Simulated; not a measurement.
**ZrN: point defects**

Start from a 16-atom supercell of ZrN in the rock salt structure (space group Fm-3m, No. 225) at its relaxed geometry.

```
ZrN
1.0
    0.00000     4.55229     4.55229
    4.55229     0.00000     4.55229
    4.55229     4.55229     0.00000
N Zr
8 8
Cartesian
  0.00000   0.00000   0.00000
  2.27614   2.27614   0.00000
  2.27614   0.00000   2.27614
  4.55229   2.27614   2.27614
  0.00000   2.27614   2.27614
  2.27614   4.55229   2.27614
  2.27614   2.27614   4.55229
  4.55229   4.55229   4.55229
  2.27614   2.27614   2.27614
  4.55229   4.55229   2.27614
  4.55229   2.27614   4.55229
  6.82843   4.55229   4.55229
  2.27614   4.55229   4.55229
  4.55229   6.82843   4.55229
  4.55229   4.55229   6.82843
  6.82843   6.82843   6.82843
```

One neutral defect a cell, atoms relaxed at fixed cell.

The values are results of an electronic-structure code, PBEsol, PAW, cutoff 420 eV, no spin-orbit coupling, not measurements.

```json
[
 {"variant": "perfect supercell", "pressure": "0.0 GPa", "largest displacement of a host atom from its site in the perfect cell": "–"},
 {"variant": "N on a Zr site (antisite), symmetric start", "pressure": "-0.4 GPa", "largest displacement of a host atom from its site in the perfect cell": "0.12 Å"},
 {"variant": "N interstitial (started 1.78 Å from the nearest host atom)", "pressure": "16.0 GPa", "largest displacement of a host atom from its site in the perfect cell": "0.24 Å"},
 {"variant": "Be on a Zr site", "pressure": "-4.9 GPa", "largest displacement of a host atom from its site in the perfect cell": "0.17 Å"},
 {"variant": "N vacancy, symmetric start", "pressure": "0.4 GPa", "largest displacement of a host atom from its site in the perfect cell": "0.05 Å"}
]
```

In so small a cell the defect repeats every few ångströms: this is an ordered compound, not a dilute defect. Defects with a symmetric start kept the site's symmetry and may sit on a saddle; the others started slightly shaken. The final runs are not spin-polarised. An odd electron count without spin: Zr7N9, Zr8N9 and Zr8N7.
